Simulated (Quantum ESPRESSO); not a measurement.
**Quantum ESPRESSO run on V₂MoS₄ (Cm, 7 atoms in the cell): self-consistent single point**

Computed with LDA (PZ), GBRV 1.5 ultrasoft (LDA) pseudopotentials (plane waves; Quantum ESPRESSO 7.5).

The input file:

```fortran
&control
  calculation = 'scf'
  prefix = 'run'
  outdir = './tmp/'
  pseudo_dir = './'
  tprnfor = .true.
  tstress = .true.
/
&system
  ibrav = 0
  nat = 7
  ntyp = 3
  ecutwfc = 50
  ecutrho = 400
  occupations = 'smearing'
  smearing = 'marzari-vanderbilt'
  degauss = 0.0073499
  nspin = 2
  starting_magnetization(1) = 0.154
/
&electrons
  conv_thr = 1.0d-10
  mixing_beta = 0.4
/
ATOMIC_SPECIES
V     50.9415  v_lda_v1.4.uspp.F.UPF
Mo    95.9500  mo_lda_v1.uspp.F.UPF
S     32.0600  s_lda_v1.4.uspp.F.UPF
CELL_PARAMETERS angstrom
   6.3793600000    -1.6223750000     0.0000000000
   6.3793600000     1.6223750000     0.0000000000
  -2.5139860000     0.0000000000     5.3854920000
ATOMIC_POSITIONS crystal
V     0.9991700000    0.9991700000    0.9952200000
V     0.2574200000    0.2574200000    0.3197400000
Mo    0.7419300000    0.7419300000    0.6868400000
S     0.1062800000    0.1062800000    0.4390600000
S     0.8917900000    0.8917900000    0.5477300000
S     0.6397600000    0.6397600000    0.9821600000
S     0.3636600000    0.3636600000    0.0292400000
K_POINTS automatic
7 7 4  0 0 0
```

The program printed (abridged):

```
     Message from routine setup:
     using ibrav=0 with symmetry is DISCOURAGED, use correct ibrav instead
     G-vector sticks info
     --------------------
     sticks:   dense  smooth     PW     G-vecs:    dense   smooth      PW
     Sum        2359    1167    373               101647    35879    6525

     bravais-lattice index     =            0
     lattice parameter (alat)  =      12.4390  a.u.
     unit-cell volume          =     752.2814 (a.u.)^3
     number of atoms/cell      =            7
     number of atomic types    =            3
     number of electrons       =        64.00
     number of Kohn-Sham states=           38
     kinetic-energy cutoff     =      50.0000  Ry
     charge density cutoff     =     400.0000  Ry
     scf convergence threshold =      1.0E-10
     mixing beta               =       0.4000
     number of iterations used =            8  plain     mixing
     Exchange-correlation=  SLA  PZ   NOGX NOGC
                           (   1   1   0   0   0   0   0)

     crystal axes: (cart. coord. in units of alat)
               a(1) = (   0.969150  -0.246471   0.000000 )
               a(2) = (   0.969150   0.246471   0.000000 )
               a(3) = (  -0.381924   0.000000   0.818162 )

     reciprocal axes: (cart. coord. in units 2 pi/alat)
               b(1) = (  0.515916 -2.028639  0.240833 )
               b(2) = (  0.515916  2.028639  0.240833 )
               b(3) = ( -0.000000  0.000000  1.222252 )

     ./v_lda_v1.4.uspp.F.UPF
     Pseudo is Ultrasoft + core correction, Zval = 13.0
     Using radial grid of  853 points,  6 beta functions with:
     Q(r) pseudized with  8 coefficients,  rinner =    1.100   1.100   1.100
                                                       1.100   1.100

     ./mo_lda_v1.uspp.F.UPF
     Pseudo is Ultrasoft + core correction, Zval = 14.0
     Using radial grid of  889 points,  6 beta functions with:
     Q(r) pseudized with  6 coefficients,  rinner =    1.000   1.000   1.000
                                                       1.000   1.000

     ./s_lda_v1.4.uspp.F.UPF
     Pseudo is Ultrasoft + core correction, Zval =  6.0
     Using radial grid of  907 points,  6 beta functions with:
     Q(r) pseudized with  8 coefficients,  rinner =    1.300   1.300   1.300
                                                       1.300   1.300

     atomic species   valence    mass     pseudopotential
     V                13.00    50.94150     V ( 1.00)
     Mo               14.00    95.95000     Mo( 1.00)
     S                 6.00    32.06000     S ( 1.00)

     Starting magnetic structure
     atomic species   magnetization
     V               0.154
     Mo              0.000
     S               0.000

      2 Sym. Ops. (no inversion) found

   Cartesian axes

     site n.     atom                  positions (alat units)
         1        V      tau(   1) = (   1.5565934   0.0000000   0.8142513  )
         2        V      tau(   2) = (   0.3768410   0.0000000   0.2615992  )
         3        Mo     tau(   3) = (   1.1757627   0.0000000   0.5619465  )
         4        S      tau(   4) = (   0.0383151   0.0000000   0.3592223  )
         5        S      tau(   5) = (   1.5193658   0.0000000   0.4481320  )
         6        S      tau(   6) = (   0.8649367   0.0000000   0.8035661  )
         7        S      tau(   7) = (   0.6937149   0.0000000   0.0239231  )

     number of k points=    60  Marzari-Vanderbilt smearing, width (Ry)=  0.0073
                       cart. coord. in units 2pi/alat
        k(    1) = (   0.0000000   0.0000000   0.0000000), wk =   0.0051020
        k(    2) = (   0.0000000   0.0000000   0.3055629), wk =   0.0102041
        k(    3) = (   0.0000000   0.0000000  -0.6111258), wk =   0.0051020
   [... 57 lines left out ...]

     Dense  grid:   101647 G-vectors     FFT dimensions: (  80,  80,  72)

     Smooth grid:    35879 G-vectors     FFT dimensions: (  60,  60,  54)

     Initial potential from superposition of free atoms

     starting charge      63.9970, renormalised to      64.0000

     negative rho (up, down):  3.851E-04 2.790E-04

     Self-consistent Calculation

     iteration #  1     ecut=    50.00 Ry     beta= 0.40
     Davidson diagonalization with overlap
     ethr =  1.00E-02,  avg # of iterations =  2.0

     Threshold (ethr) on eigenvalues was too large:
     Diagonalizing with lowered threshold

     Davidson diagonalization with overlap
     ethr =  4.75E-04,  avg # of iterations =  3.9

     negative rho (up, down):  2.130E-04 6.773E-04

     total energy              =    -526.42062276 Ry
     estimated scf accuracy    <       0.32986852 Ry

     total magnetization       =     2.42 Bohr mag/cell
     absolute magnetization    =     3.15 Bohr mag/cell

     iteration #  2     ecut=    50.00 Ry     beta= 0.40
     Davidson diagonalization with overlap
     ethr =  5.15E-04,  avg # of iterations =  7.6

     negative rho (up, down):  2.082E-04 6.836E-04

     total energy              =    -526.20758990 Ry
     estimated scf accuracy    <       4.64552864 Ry

     total magnetization       =     1.91 Bohr mag/cell
     absolute magnetization    =     2.28 Bohr mag/cell

     iteration #  3     ecut=    50.00 Ry     beta= 0.40
     Davidson diagonalization with overlap
     ethr =  5.15E-04,  avg # of iterations =  6.1

     negative rho (up, down):  1.540E-04 9.492E-04

     total energy              =    -526.49283470 Ry
     estimated scf accuracy    <       0.24103798 Ry

     total magnetization       =     2.35 Bohr mag/cell
     absolute magnetization    =     2.92 Bohr mag/cell

   [... 19 blocks of this kind left out ...]

     iteration # 23     ecut=    50.00 Ry     beta= 0.40
     Davidson diagonalization with overlap
     ethr =  1.52E-12,  avg # of iterations =  4.7

     negative rho (up, down):  1.964E-04 1.373E-03

     total energy              =    -526.52234662 Ry
     estimated scf accuracy    <          1.1E-10 Ry

     total magnetization       =     2.04 Bohr mag/cell
     absolute magnetization    =     2.22 Bohr mag/cell

     iteration # 24     ecut=    50.00 Ry     beta= 0.40
     Davidson diagonalization with overlap
     ethr =  1.68E-13,  avg # of iterations =  6.1

     negative rho (up, down):  1.964E-04 1.373E-03

     Magnetic moment per site  (integrated on atomic sphere of radius R)
     atom   1 (R=0.145)  charge= 10.6408  magn=  1.3414
     atom   2 (R=0.145)  charge= 10.6526  magn=  0.2577
     atom   3 (R=0.149)  charge= 10.6644  magn=  0.0238
     atom   4 (R=0.145)  charge=  3.9317  magn= -0.0041
     atom   5 (R=0.145)  charge=  3.9135  magn= -0.0084
     atom   6 (R=0.145)  charge=  3.8773  magn= -0.0102
     atom   7 (R=0.145)  charge=  3.8787  magn= -0.0120

     End of self-consistent calculation

     Number of k-points >= 100: set verbosity='high' to print the bands.

     the Fermi energy is    12.2496 ev

!    total energy              =    -526.52234662 Ry
     estimated scf accuracy    <          4.5E-11 Ry
     smearing contrib. (-TS)   =      -0.00020503 Ry
     internal energy E=F+TS    =    -526.52214159 Ry

     The total energy is F=E-TS. E is the sum of the following terms:
     one-electron contribution =    -208.80953201 Ry
     hartree contribution      =     132.28857629 Ry
     xc contribution           =     -91.98081475 Ry
     ewald contribution        =    -358.02037113 Ry

     total magnetization       =     2.04 Bohr mag/cell
     absolute magnetization    =     2.22 Bohr mag/cell

     convergence has been achieved in  24 iterations

     negative rho (up, down):  1.964E-04 1.373E-03

     Forces acting on atoms (cartesian axes, Ry/au):

     atom    1 type  1   force =    -0.00003897    0.00000000    0.00092486
     atom    2 type  1   force =    -0.00718155    0.00000000    0.01302376
     atom    3 type  2   force =     0.00715250    0.00000000   -0.01227427
     atom    4 type  3   force =     0.01604794    0.00000000   -0.00511234
     atom    5 type  3   force =    -0.01815852    0.00000000    0.00479811
     atom    6 type  3   force =    -0.00116907    0.00000000    0.00422569
     atom    7 type  3   force =     0.00334766    0.00000000   -0.00558581

     Total force =     0.033495     Total SCF correction =     0.000018

     negative rho (up, down):  1.964E-04 1.373E-03
          total   stress  (Ry/bohr**3)                   (kbar)     P=     -103.89
  -0.00075441   0.00000000   0.00001044         -110.98        0.00        1.54
   0.00000000  -0.00068296   0.00000000            0.00     -100.47        0.00
   0.00001044   0.00000000  -0.00068132            1.54        0.00     -100.23

   JOB DONE.
```

The run converged in 24 iterations.

The starting cell comes from a database of computed structures (which also holds hypothetical and non-ambient phases and stackings), without a prior relaxation at this level. The two V atoms started with parallel moments; an antiparallel start was not tried, so this need not be the lowest magnetic state. With a pressure of about -10 GPa the cell is away from its equilibrium volume at this level.

Cost on one core of a shared machine: roughly 20 min.
